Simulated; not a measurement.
A structure of fcc Au (0 0 1) on tetragonal BaTiO3 (1 0 0) (film strained to the substrate, started from cuts of the bulks and a machine-learned relaxation; slabs Ba3Ti4O11 and Au12, which can lie off the formulas) off equilibrium:

```yaml
crystal:
  lattice:
    - [4.20230, 0.00000, 0.01220]
    - [0.00001, 3.98572, -0.00545]
    - [-0.95878, -1.37299, 28.18047]
  atoms:
    - { symbol: Ba, position: [0.03941, 0.03265, 0.11913] }
    - { symbol: Ti, position: [0.54576, 0.49686, 0.05509] }
    - { symbol: O, position: [0.96666, 0.51994, 0.05304] }
    - { symbol: O, position: [0.51660, 0.54288, 0.12171] }
    - { symbol: O, position: [0.49042, 0.03113, 0.05040] }
    - { symbol: Ba, position: [0.07683, 0.08760, 0.26315] }
    - { symbol: Ti, position: [0.58203, 0.54974, 0.19313] }
    - { symbol: O, position: [0.01257, 0.56348, 0.19283] }
    - { symbol: O, position: [0.55026, 0.58808, 0.26310] }
    - { symbol: O, position: [0.53335, 0.06971, 0.19271] }
    - { symbol: Ba, position: [0.10133, 0.14041, 0.40713] }
    - { symbol: Ti, position: [0.61259, 0.62331, 0.33300] }
    - { symbol: O, position: [0.04317, 0.61195, 0.33325] }
    - { symbol: O, position: [0.57759, 0.63120, 0.40441] }
    - { symbol: O, position: [0.56410, 0.10672, 0.33342] }
    - { symbol: Ti, position: [0.63435, 0.67556, 0.47105] }
    - { symbol: O, position: [0.05599, 0.65154, 0.47313] }
    - { symbol: O, position: [0.58005, 0.14123, 0.47571] }
    - { symbol: Au, position: [0.91804, 0.21590, 0.65174] }
    - { symbol: Au, position: [0.41725, 0.71589, 0.65155] }
    - { symbol: Au, position: [0.40268, 0.18935, 0.57455] }
    - { symbol: Au, position: [0.90040, 0.68935, 0.57472] }
    - { symbol: Au, position: [0.94888, 0.26841, 0.80189] }
    - { symbol: Au, position: [0.44881, 0.76853, 0.80173] }
    - { symbol: Au, position: [0.43253, 0.24177, 0.72564] }
    - { symbol: Au, position: [0.93238, 0.74140, 0.72581] }
    - { symbol: Au, position: [0.98158, 0.32390, 0.95296] }
    - { symbol: Au, position: [0.48150, 0.82261, 0.95315] }
    - { symbol: Au, position: [0.46498, 0.29634, 0.87609] }
    - { symbol: Au, position: [0.96485, 0.79629, 0.87598] }
```

Calculation: PBE (plane waves to 420 eV, PAW). Spin–orbit coupling is left out; the runs are not spin-polarised. Its k-point mesh 7×8×1, Fermi–Dirac width 0.05 eV.

Problem. What forces act on the atoms (eV/Å, in the order given), and what is the pressure?

Solution. 
```json
[
 {"atom": "Ba1", "Fx": "0.073", "Fy": "-0.017", "Fz": "-0.070"},
 {"atom": "Ti2", "Fx": "0.014", "Fy": "0.007", "Fz": "-0.566"},
 {"atom": "O3", "Fx": "0.100", "Fy": "-0.068", "Fz": "0.092"},
 {"atom": "O4", "Fx": "-0.088", "Fy": "0.043", "Fz": "0.208"},
 {"atom": "O5", "Fx": "-0.024", "Fy": "-0.065", "Fz": "0.163"},
 {"atom": "Ba6", "Fx": "0.059", "Fy": "-0.008", "Fz": "0.006"},
 {"atom": "Ti7", "Fx": "0.024", "Fy": "-0.035", "Fz": "0.076"},
 {"atom": "O8", "Fx": "-0.073", "Fy": "0.001", "Fz": "-0.055"},
 {"atom": "O9", "Fx": "-0.039", "Fy": "-0.006", "Fz": "-0.035"},
 {"atom": "O10", "Fx": "-0.015", "Fy": "0.048", "Fz": "-0.062"},
 {"atom": "Ba11", "Fx": "0.069", "Fy": "0.012", "Fz": "0.075"},
 {"atom": "Ti12", "Fx": "0.022", "Fy": "0.041", "Fz": "-0.008"},
 {"atom": "O13", "Fx": "-0.084", "Fy": "-0.007", "Fz": "0.044"},
 {"atom": "O14", "Fx": "-0.086", "Fy": "-0.040", "Fz": "-0.268"},
 {"atom": "O15", "Fx": "-0.017", "Fy": "-0.066", "Fz": "0.045"},
 {"atom": "Ti16", "Fx": "-0.018", "Fy": "0.005", "Fz": "0.509"},
 {"atom": "O17", "Fx": "0.054", "Fy": "0.038", "Fz": "-0.111"},
 {"atom": "O18", "Fx": "-0.084", "Fy": "0.044", "Fz": "-0.153"},
 {"atom": "Au19", "Fx": "0.021", "Fy": "-0.005", "Fz": "-0.354"},
 {"atom": "Au20", "Fx": "0.011", "Fy": "0.000", "Fz": "-0.381"},
 {"atom": "Au21", "Fx": "0.048", "Fy": "0.001", "Fz": "0.145"},
 {"atom": "Au22", "Fx": "0.030", "Fy": "-0.015", "Fz": "0.240"},
 {"atom": "Au23", "Fx": "-0.002", "Fy": "0.013", "Fz": "-0.149"},
 {"atom": "Au24", "Fx": "0.003", "Fy": "0.014", "Fz": "-0.157"},
 {"atom": "Au25", "Fx": "0.007", "Fy": "0.006", "Fz": "0.164"},
 {"atom": "Au26", "Fx": "0.003", "Fy": "-0.001", "Fz": "0.172"},
 {"atom": "Au27", "Fx": "0.020", "Fy": "0.058", "Fz": "-0.183"},
 {"atom": "Au28", "Fx": "-0.024", "Fy": "-0.032", "Fz": "-0.122"},
 {"atom": "Au29", "Fx": "0.000", "Fy": "0.019", "Fz": "0.381"},
 {"atom": "Au30", "Fx": "-0.006", "Fy": "0.016", "Fz": "0.354"}
]
```

Pressure: -0.94 GPa.
